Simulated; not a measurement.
How the TO(Γ) frequency of CsCl-type CoAl moves with the method

No measured value is used here.

| level (code) | value (cm⁻¹) | cell (Å³/atom) |
|---|---|---|
| LDA | 346 | 10.90 |
| PBE | 326 | 11.60 |
| PBEsol | … | 11.25 |
| r²SCAN | 348 | 11.25 |

**Question.** Some entries are withheld; supply them.

**Answer.** 
- PBEsol, value (cm⁻¹): 340

The crystal itself was run without spin with LDA, PBE, PBEsol, r²SCAN. Each level is taken at its own relaxed cell. Cutoffs differ between the levels. The program's density-functional and Hartree–Fock values are scalar-relativistic unless marked +SOC, with PAW data made under PBE.
